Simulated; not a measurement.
**metastable rock-salt NbN: the defect N interstitial**

All values below come from PBE, PAW (plane waves to 420 eV). Set-up: 64-site cell; 4×4×4 shifted k-points; start: void with 4N4Nb nearest; energies good to tenths of an eV; the relaxation kept the symmetry of the starting site; relaxed from one start, so a lower configuration may exist.

Neighbours after relaxation, in Å: of the N atom: Nb 1.98, Nb 1.98, Nb 1.98, Nb 1.98.

Formation energies E_f are those of the neutral cell. Chemical conditions: N-rich (Δμ(N) = 0.00 eV; only phases computed here count, gases as isolated molecules at 0 K); Nb-rich (Δμ(N) = -1.91 eV; only phases computed here count, gases as isolated molecules at 0 K). Reference phases: N: N2 molecule in a box.

The name describes the start; the neighbours show where the added atom ended.

```json
[
 {"charge": "0", "moment (μB)": "not spin-polarised", "point group": "Td", "largest move off a lattice site (Å)": "0.38", "E_f, N-rich (eV)": "1.55", "E_f, Nb-rich (eV)": "3.47"}
]
```

Point groups are those of the whole cell at tolerances of 0.03 and 0.1 Å ("near" where only the looser one holds); none is given for unsettled states.
